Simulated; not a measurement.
The starting structures come from a database of crystals and need not be the phases stable at ambient conditions.

**Evanescent states of Ba₃In₂Cl₂O₅ (I4/mmm, not sure to be the ambient phase, 12 atoms a cell, 19.7 Å³ an atom, -3 GPa at this level) along the normal of (101)**

These are r2SCAN (plane waves, PAW) values and carry that method's errors.

The gap is the functional's own, uncorrected, and κ follows it; spin-orbit coupling is left out.

Energies count from the valence-band top; κ is the least over a 8×4 mesh across the current.

```json
[
 {"E (eV)": "0.06", "κ (1/Å)": "0.089", "where": "off Γ"},
 {"E (eV)": "0.17", "κ (1/Å)": "0.153", "where": "off Γ"},
 {"E (eV)": "0.28", "κ (1/Å)": "0.197", "where": "off Γ"},
 {"E (eV)": "0.39", "κ (1/Å)": "0.232", "where": "off Γ"},
 {"E (eV)": "0.49", "κ (1/Å)": "…", "where": "Γ"},
 {"E (eV)": "0.60", "κ (1/Å)": "…", "where": "Γ"},
 {"E (eV)": "0.71", "κ (1/Å)": "…", "where": "Γ"},
 {"E (eV)": "0.82", "κ (1/Å)": "…", "where": "Γ"},
 {"E (eV)": "0.94", "κ (1/Å)": "…", "where": "Γ"},
 {"E (eV)": "1.04", "κ (1/Å)": "…", "where": "Γ"},
 {"E (eV)": "1.16", "κ (1/Å)": "…", "where": "Γ"},
 {"E (eV)": "1.26", "κ (1/Å)": "…", "where": "Γ"},
 {"E (eV)": "1.38", "κ (1/Å)": "…", "where": "Γ"},
 {"E (eV)": "1.49", "κ (1/Å)": "…", "where": "Γ"},
 {"E (eV)": "1.59", "κ (1/Å)": "0.145", "where": "Γ"},
 {"E (eV)": "1.71", "κ (1/Å)": "0.123", "where": "Γ"},
 {"E (eV)": "1.81", "κ (1/Å)": "0.093", "where": "Γ"},
 {"E (eV)": "1.93", "κ (1/Å)": "0.042", "where": "Γ"}
]
```

Problem. What belongs in the gaps?

Solution. 
- 0.49, κ (1/Å): 0.236
- 0.60, κ (1/Å): 0.234
- 0.71, κ (1/Å): 0.230
- 0.82, κ (1/Å): 0.226
- 0.94, κ (1/Å): 0.219
- 1.04, κ (1/Å): 0.212
- 1.16, κ (1/Å): 0.203
- 1.26, κ (1/Å): 0.192
- 1.38, κ (1/Å): 0.179
- 1.49, κ (1/Å): 0.164
